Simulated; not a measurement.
An input (DFT with PBE-D3(BJ), PAW potentials and a 420 eV plane-wave cutoff, no SOC):

Input:
```yaml
crystal:
  lattice:
    - [3.3696518654, 0, 0]
    - [-1.6848259327, 2.9182041173, 0]
    - [0, 0, 4.6382604047]
  atoms:
    - { symbol: Sn, position: [0, 0, 0] }
    - { symbol: S, position: [0.3333333333, 0.6666666667, 0.3131544688] }
    - { symbol: S, position: [0.6666666667, 0.3333333333, 0.6868455312] }
basis: { ecutwfc: 420, ecutrho_ratio: 4, xc_grid: 2, fft_grid_basis: typed }
kpoints: { mp_grid: { grid: [10, 10, 6] } }
hamiltonian:
  xc: pbe
  dispersion: d3bj
  pseudopotentials: { kind: paw }
scf: { occupations: { method: fermi_dirac, width: 0.05 } }
relax: { f_tol: 0.01, max_steps: 60, cell: { stress_tol: 0.02, p_target: 60 } }
output: { forces: true, stress: true }
checkpoint: { write: state.ck, write_every: 1000 }
```

### Question
Which symmetry and how many k-points will the program report, and about how many plane waves at Γ?

### Answer
Space group P-3m1 (ITA 164) with 12 operations, k-points 72 of 600, and 915 plane waves at Γ.

The mesh was chosen for an insulator and is coarse for the gapless case. Load acts through the strain it causes; cell and atoms are relaxed under it. Whether these cells are dynamically stable was not tested. Competing high-pressure phases were not computed. The final runs are not spin-polarised. The cell was made from SnS$_{2}$ in the CdI2 type structure (space group P-3m1, No. 164; layered, stacked along the Cartesian z axis) by compression. The cell in the input is only the start of the relaxation to 60 GPa, and is itself at about 45 GPa.
